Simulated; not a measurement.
The reference is BaZrO$_{3}$ in the cubic perovskite structure (space group Pm-3m, No. 221).

```yaml
crystal:
  lattice:
    - [4.22716, 0.00000, 0.00000]
    - [0.00000, 4.22716, 0.00000]
    - [0.00000, 0.00000, 4.22716]
  atoms:
    - { symbol: Ba, position: [0.00000, 0.00000, 0.00000] }
    - { symbol: Zr, position: [0.50000, 0.50000, 0.50000] }
    - { symbol: O, position: [0.50000, 0.00000, 0.50000] }
    - { symbol: O, position: [0.00000, 0.50000, 0.50000] }
    - { symbol: O, position: [0.50000, 0.50000, 0.00000] }
```

Cartesian axes are those of the cell as printed.

Calculations: PBE (PAW; 420 eV plane waves; without spin-orbit coupling).

Strains are applied to the cell and any free atomic positions relax; under biaxial strain the out-of-plane vector relaxes too.

One change was made to it. Results:

| quantity | base | after |
|---|---|---|
| energy relative to the base (free energy F) | 0 meV/atom | +4.6 meV/atom |
| band gap | 3.18 eV | 3.17 eV |

Problem. What was done to the base?
A) biaxial strain −0.60 %, plane normal [001], relaxed out of plane
B) biaxial strain −1.20 %, plane normal [001], relaxed out of plane
C) biaxial strain −3.00 %, plane normal [001], relaxed out of plane

Solution. B, biaxial strain −1.20 %, plane normal [001], relaxed out of plane. For comparison, the energy relative to the base in the other runs: biaxial strain −0.60 %, plane normal [001], relaxed out of plane gives +1.1 meV/atom; biaxial strain −3.00 %, plane normal [001], relaxed out of plane gives +31 meV/atom.

Whether these cells are dynamically stable was not tested.
